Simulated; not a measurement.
## Predicting one run from its neighbours: the energy against the cutoff, BN (P3m1, 4 atoms in the cell)

```yaml
crystal:
  lattice:
    - [1.24574, -2.15768, 0.00000]
    - [1.24574, 2.15768, 0.00000]
    - [0.00000, 0.00000, 6.62670]
  atoms:
    - { symbol: B, position: [0.33333, 0.66667, 0.25755] }
    - { symbol: B, position: [0.66667, 0.33333, 0.75000] }
    - { symbol: N, position: [0.66667, 0.33333, 0.25000] }
    - { symbol: N, position: [0.33333, 0.66667, 0.75000] }
```

Computed with PBE (plane waves, PAW).

Base settings: basis.ecutwfc = 420 eV; kpoints.mp_grid.grid = 11 11 4; hamiltonian.xc = pbe; hamiltonian.pseudopotentials = {kind: paw} (the program's default PAW files); scf.occupations.method = fermi_dirac; scf.occupations.width = 0.01 eV.

The last step of the ladder, which sets the zero, is basis.ecutwfc = 1010 eV.

The starting cell has typed, rounded lattice constants, without a prior relaxation at this level. Its lattice was rescaled by up to half a per cent. One atom was moved a little off its site on purpose. A gap is left out here, as mesh or smearing make it unsure.

An empirical form for the window shown: the miss falls exponentially with the largest wave vector, which goes as √cutoff: ln(ΔF) = a + b·√cutoff.

| basis.ecutwfc | √cutoff (√eV) | F less the last step's (meV/atom) | ln of it |
|---|---|---|---|
| 230 eV | 15.166 | 1076.22 | 6.981 |
| 250 eV | 15.811 | ? | ? |
| 295 eV | 17.176 | 179.84 | 5.192 |
| 335 eV | 18.303 | 55.86 | 4.023 |
| 380 eV | 19.494 | 13.46 | 2.600 |

Question: Fit the line to the 4 rows given and predict the withheld one.

Answer: Means: x̄ = 17.535, ȳ = 4.6990. Σ(x − x̄)(y − ȳ) = -10.21 and Σ(x − x̄)² = 10.17, so b = -1.004 and a = ȳ − b·x̄ = 22.304; ΔF halves for each 0.69 in √cutoff. The largest residual of the fitted rows is 0.13. At x = 15.811 the line gives 6.430, that is 620 meV/atom. The run gave 630.56 meV/atom, a miss of 10.56 meV/atom (2 %). The table is a window of a longer ladder. The rows were chosen because the form fits them, the withheld one included, so this shows the method and is no test of the form.

Left out of this page: 10 runs of the series outside the window shown, repeating another row's setting, or not comparable.

Keys are those of the program.
